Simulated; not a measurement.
Static dielectric constant of stishovite (SiO2) at several levels of theory

No measured value is used here.

| level (code) | value | cell (Å³/atom) |
|---|---|---|
| LDA | 10.4 | 7.66 |
| PBE | 11.8 | 8.05 |
| PBEsol | 10.9 | 7.86 |
| r²SCAN | 10.6 | 7.79 |

For crystals that are not cubic the mean over three axes is given.  Each level is taken at its own relaxed cell. Cutoffs and k meshes differ between the levels. The program's density-functional and Hartree–Fock values are scalar-relativistic unless marked +SOC, with PAW data made under PBE.

The program is a code for electronic structure.
